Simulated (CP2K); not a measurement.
## A short convergence ladder for ZnTe (R3m, 2 atoms in the cell)

```yaml
crystal:
  lattice:
    - [4.30041, 0.00000, 0.00000]
    - [2.15021, 3.72426, 0.00000]
    - [2.15021, 1.24142, 3.51127]
  atoms:
    - { symbol: Zn, position: [0.00475, 0.00475, 0.00475] }
    - { symbol: Te, position: [0.25000, 0.25000, 0.25000] }
```

Base method: PBE, GPW, DZVP-MOLOPT-SR-GTH basis, GTH-PBE potentials (GTH_POTENTIALS) (CP2K).

Base settings: CUTOFF = 600 Ry; REL_CUTOFF = 60 Ry; SMEAR/METHOD = FERMI_DIRAC; ELECTRONIC_TEMPERATURE = 580.23 K; KPOINTS/SCHEME = MONKHORST-PACK 3 3 3; XC_FUNCTIONAL = PBE; Zn/BASIS_SET = DZVP-MOLOPT-SR-GTH; Zn/POTENTIAL = GTH-PBE-q12; Te/BASIS_SET = DZVP-MOLOPT-SR-GTH; Te/POTENTIAL = GTH-PBE-q6.

**The width of Fermi-Dirac smearing**

The mesh stays at the base's, so the ladder's end is converged at best in this setting alone.

Only quantities that move along the ladder and can be compared are tabulated; the gap is left out on so coarse a mesh.

```tsv
ELECTRONIC_TEMPERATURE	free energy less the last step's (meV/atom)	pressure (GPa)	largest difference of a force vector from the last step's (eV/Å)
11604.5 K	-453.96	7.22	0.047
5802.26 K	-52.89	5.22	0.018
2320.9 K	-1.04	4.59	0.002
1160.45 K	-0.01	4.53	0.000
232.09 K	0.00	4.52	0.000
```

Widest ELECTRONIC_TEMPERATURE that holds the free energy within 5 meV/atom of the last step, with all finer ones: 2320.9 K; the step before is off by 53 meV/atom.

Widest ELECTRONIC_TEMPERATURE that holds the pressure within 1 GPa of the last step, with all finer ones: 5802.26 K; the step before is off by 2.7 GPa.

Widest ELECTRONIC_TEMPERATURE that holds the forces within 0.01 eV/Å of the last step, with all finer ones: 2320.9 K; the step before is off by 0.018 eV/Å.

On the base run: the starting cell has typed, rounded lattice constants, without a prior relaxation at this level. Its lattice was rescaled by up to half a per cent. One atom was moved a little off its site on purpose. Values carry the incompleteness of an atom-centred basis. In the base run, with a pressure of about 5 GPa the cell is away from its equilibrium volume at this level.
